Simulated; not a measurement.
**MoTe2 (space group P6_3/mmc, No. 194; layered, stacked along the Cartesian z axis)**

```
CELL_PARAMETERS angstrom
      3.43402     0.00000     0.00000
     -1.71701     2.97395     0.00000
      0.00000     0.00000    13.32941
ATOMIC_POSITIONS crystal
  Te 0.66667 0.33333 0.38621
  Te 0.33333 0.66667 0.88621
  Te 0.33333 0.66667 0.61379
  Te 0.66667 0.33333 0.11379
  Mo 0.66667 0.33333 0.75000
  Mo 0.33333 0.66667 0.25000
```

Level of theory: PBEsol-D3(BJ) (plane waves to 420 eV, PAW, no spin-orbit coupling). Settings: 11×11×3 k-points, 0.05 eV Fermi–Dirac smearing.

```json
{
  "volume_per_atom": "22.69 Å³",
  "density": "8.57 g/cm³",
  "band_gap": "0.33 eV, indirect, K–Γ (81 % along) → K–Γ (44 % along)",
  "total_energy": "-6234.332 eV/atom (σ→0; compares only within this code and set-up)"
}
```

With Te present, leaving out spin-orbit coupling can change the band edges. Whether these cells are dynamically stable was not tested.

The program is an electronic-structure code.
